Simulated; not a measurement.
Carrier doping in LaAlO3

Consider LaAlO$_{3}$ in the cubic perovskite structure (space group Pm-3m, No. 221; a = 3.812 Å).

Carriers are added at fixed cell with a uniform background; the Fermi–Dirac width is that of 300 K. The doped cells are metallic: the gap here is the distance between the valence and conduction band edges, not a gap at the Fermi level, and it leaves out the Burstein–Moss shift from band filling.

Levels (PAW): PBE (420 eV, no spin-orbit coupling); r2SCAN (500 eV, no SOC).

The base cell above is that of PBE; each level relaxes its own structures.

```json
[
 {"case": "electrons 5.0×10^21 cm⁻³", "shift of the gap caused by the change, PBE": "+0.08 eV", "shift of the gap caused by the change, r2SCAN": "+0.11 eV"},
 {"case": "electrons 7.0×10^21 cm⁻³", "shift of the gap caused by the change, PBE": "+0.13 eV", "shift of the gap caused by the change, r2SCAN": "+0.15 eV"},
 {"case": "electrons 1.0×10^22 cm⁻³", "shift of the gap caused by the change, PBE": "+0.19 eV", "shift of the gap caused by the change, r2SCAN": "+0.21 eV"},
 {"case": "electrons 2.0×10^22 cm⁻³", "shift of the gap caused by the change, PBE": "+0.42 eV", "shift of the gap caused by the change, r2SCAN": "+0.40 eV"},
 {"case": "holes 5.0×10^21 cm⁻³", "shift of the gap caused by the change, PBE": "+0.22 eV", "shift of the gap caused by the change, r2SCAN": "+0.22 eV"},
 {"case": "holes 7.0×10^21 cm⁻³", "shift of the gap caused by the change, PBE": "+0.32 eV", "shift of the gap caused by the change, r2SCAN": "+0.31 eV"},
 {"case": "holes 1.0×10^22 cm⁻³", "shift of the gap caused by the change, PBE": "+0.46 eV", "shift of the gap caused by the change, r2SCAN": "+0.45 eV"},
 {"case": "holes 2.0×10^22 cm⁻³", "shift of the gap caused by the change, PBE": "+0.95 eV", "shift of the gap caused by the change, r2SCAN": "+0.94 eV"}
]
```

The two levels agree to within a few hundredths of an eV. They put the cases in the same order.

Carriers are added with a uniform compensating background; total energy and stress of such cells depend on the potential's zero and are not compared; many-body gap narrowing is missing at this level. Whether these cells are dynamically stable was not tested. Many cubic perovskites are stable only at high temperature; tilts and polar distortions were not tested.
